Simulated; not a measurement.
Starting structure for the (10-13) surface of hcp Hf in its 1x1 cell, outermost plane spacing 0.24 Å in the ideal cut.

```
CELL_PARAMETERS angstrom
      3.20485     0.00000     0.00000
     -1.60243     9.74715     0.00000
      0.00000     0.00000    26.50000
ATOMIC_POSITIONS crystal
  Hf 0.26351 0.52703 0.30489
  Hf 0.49324 0.98648 0.31397
  Hf 0.64189 0.28378 0.35934
  Hf 0.87162 0.74324 0.36842
  Hf 0.02027 0.04054 0.41379
  Hf 0.25000 0.49999 0.42286
  Hf 0.39865 0.79729 0.46824
  Hf 0.62837 0.25675 0.47731
  Hf 0.77702 0.55405 0.52269
  Hf 0.00675 0.01350 0.53176
  Hf 0.15540 0.31080 0.57714
  Hf 0.38513 0.77026 0.58621
  Hf 0.53378 0.06756 0.63158
  Hf 0.76351 0.52702 0.64066
  Hf 0.91216 0.82431 0.68603
  Hf 0.14189 0.28377 0.69511
```

These are PBE (plane waves to 420 eV, PAW) values and carry that method's errors.

Set-up: 16 atoms, 10.3 Å thick at the start (thin: gaps and levels are the slab's own); mesh 12x4x1; 0.1 eV smearing; dipole correction on; all atoms relaxed; held to the part of the start's symmetry that mesh and held atoms allow; no spin, no spin-orbit, no U.

Question: Which atoms move most when this structure relaxes, how far, and what energy is gained?

Answer: the energy falls by 0.44 eV. Moves over a fifth of the largest (Å, atoms counted from 1):

```tsv
atom	Δx	Δy	Δz
Hf2	0.00	-0.17	0.15
Hf15	0.00	0.17	-0.15
Hf1	0.00	0.05	0.14
Hf16	0.00	-0.05	-0.14
Hf6	0.00	-0.09	0.00
Hf11	0.00	0.09	0.00
Hf5	0.00	0.00	-0.07
Hf12	0.00	0.00	0.07
Hf3	0.00	0.04	-0.03
Hf4	0.00	-0.02	0.04
Hf7	0.00	0.00	0.05
Hf10	0.00	0.00	-0.05
Hf13	0.00	0.02	-0.04
Hf14	0.00	-0.04	0.03
```

Path of the relaxation:

```csv
step,E − E_final (eV),largest force component (eV/Å)
1,0.435,0.918
2,0.197,0.934
3,0.013,0.127
4,0.004,0.058
5,0.001,0.024
6,0.000,0.009
```
